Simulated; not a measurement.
A set of cells, compared by their work function (top / bottom face where they differ).

Cell A: a sheet of composition Ru2 laid out as a (0001) plane of Ru (hcp, P6₃/mmc), 2 atoms, hexagonal cell of 2.72 Å (6.4 Å²), symmetry P-3m1, 2.0 Å thick under 16 Å of vacuum, in-plane vectors held at the crystal's; planes from bottom to top: Ru × 2; all atoms within 0.5 Å of the crystal's sites, so no reconstruction; a model cell; spin state with PBE: run without spin, k-point mesh 20×20×1.
```yaml
crystal:
  lattice:
    - [2.72194, 0.00000, 0.00000]
    - [1.36097, 2.35727, 0.00000]
    - [0.00000, 0.00000, 18.15757]
  atoms:
    - { symbol: Ru, position: [0.66667, 0.66667, 0.44513] }
    - { symbol: Ru, position: [0.00000, 0.00000, 0.55487] }
```

Cell B: a slab of Ru (hcp, P6₃/mmc) cut along (0001), 4 atoms, hexagonal cell of 2.72 Å (6.4 Å²), symmetry P-3m1, 6.3 Å thick under 16 Å of vacuum, in-plane vectors held at the crystal's; planes from bottom to top: Ru × 4; all atoms within 0.5 Å of the crystal's sites, so no reconstruction; spin state with PBE: run without spin, k-point mesh 20×20×1.
```
CELL_PARAMETERS angstrom
      2.72194     0.00000     0.00000
      1.36097     2.35727     0.00000
      0.00000     0.00000    22.47272
ATOMIC_POSITIONS crystal
  Ru 0.66667 0.66667 0.35981
  Ru 0.00000 0.00000 0.45189
  Ru 0.66667 0.66667 0.54811
  Ru 0.00000 0.00000 0.64019
```

Cell C: a slab of Ru (hcp, P6₃/mmc) cut along (0001), 8 atoms, hexagonal cell of 2.72 Å (6.4 Å²), symmetry P-3m1, 14.9 Å thick under 16 Å of vacuum, in-plane vectors held at the crystal's; planes from bottom to top: Ru × 8; all atoms within 0.5 Å of the crystal's sites, so no reconstruction; spin state with PBE: run without spin, k-point mesh 20×20×1.
```yaml
crystal:
  lattice:
    - [2.72194, 0.00000, 0.00000]
    - [1.36097, 2.35727, 0.00000]
    - [0.00000, 0.00000, 31.10302]
  atoms:
    - { symbol: Ru, position: [0.66667, 0.66667, 0.26066] }
    - { symbol: Ru, position: [0.00000, 0.00000, 0.32700] }
    - { symbol: Ru, position: [0.66667, 0.66667, 0.39628] }
    - { symbol: Ru, position: [0.00000, 0.00000, 0.46552] }
    - { symbol: Ru, position: [0.66667, 0.66667, 0.53448] }
    - { symbol: Ru, position: [0.00000, 0.00000, 0.60372] }
    - { symbol: Ru, position: [0.66667, 0.66667, 0.67300] }
    - { symbol: Ru, position: [0.00000, 0.00000, 0.73934] }
```

Cell D: a slab of Ru (hcp, P6₃/mmc) cut along (0001), 16 atoms, hexagonal cell of 2.72 Å (6.4 Å²), symmetry P-3m1, 32.1 Å thick under 16 Å of vacuum, in-plane vectors held at the crystal's; planes from bottom to top: Ru × 16; all atoms within 0.5 Å of the crystal's sites, so no reconstruction; spin state with PBE: run without spin, k-point mesh 20×20×1.
```yaml
crystal:
  lattice:
    - [2.72194, 0.00000, 0.00000]
    - [1.36097, 2.35727, 0.00000]
    - [0.00000, 0.00000, 48.36362]
  atoms:
    - { symbol: Ru, position: [0.66667, 0.66667, 0.16855] }
    - { symbol: Ru, position: [0.00000, 0.00000, 0.21121] }
    - { symbol: Ru, position: [0.66667, 0.66667, 0.25570] }
    - { symbol: Ru, position: [0.00000, 0.00000, 0.30031] }
    - { symbol: Ru, position: [0.66667, 0.66667, 0.34466] }
    - { symbol: Ru, position: [0.00000, 0.00000, 0.38897] }
    - { symbol: Ru, position: [0.66667, 0.66667, 0.43343] }
    - { symbol: Ru, position: [0.00000, 0.00000, 0.47782] }
    - { symbol: Ru, position: [0.66667, 0.66667, 0.52218] }
    - { symbol: Ru, position: [0.00000, 0.00000, 0.56657] }
    - { symbol: Ru, position: [0.66667, 0.66667, 0.61103] }
    - { symbol: Ru, position: [0.00000, 0.00000, 0.65534] }
    - { symbol: Ru, position: [0.66667, 0.66667, 0.69969] }
    - { symbol: Ru, position: [0.00000, 0.00000, 0.74430] }
    - { symbol: Ru, position: [0.66667, 0.66667, 0.78879] }
    - { symbol: Ru, position: [0.00000, 0.00000, 0.83145] }
```

Computed with an electronic-structure code (plane waves, PAW), the program's default PAW set, cutoff 420 eV, 500 eV for r2SCAN. The structures are at rest with PBE, within the held lattices; other levels are single points on them. Neutral cells; Fermi-Dirac smearing of at most 0.10 eV in the solids, energies taken to zero width. The lattices are those relaxed with PBE or held as stated, so at other levels the solids can be strained, which adds to the spread. Cells are local rest points, mostly with their start's symmetry. Values are for these cell sizes. The runs are scalar-relativistic, without spin-orbit coupling. A dispersion term ran beside these levels; it doesn't touch the electrons. Vacuum level less Fermi level; the slabs are metallic.

Task: Give the work function (top / bottom face where they differ) (eV) at the level PBE, cell by cell.

Result: 
```tsv
cell	PBE
A	5.01
B	5.00
C	4.99
D	4.99
```

With PBE the top face's value differs by no more than 0.02 eV between the cells.

Task: And at the other levels?

Result: 
| cell | r2SCAN |
|---|---|
| A | 5.05 |
| B | 5.00 |
| C | 4.99 |
| D | 4.99 |

With r2SCAN the top face's value is lowest for C and D and highest for A.

The program is a quantum-chemistry and plane-wave code.
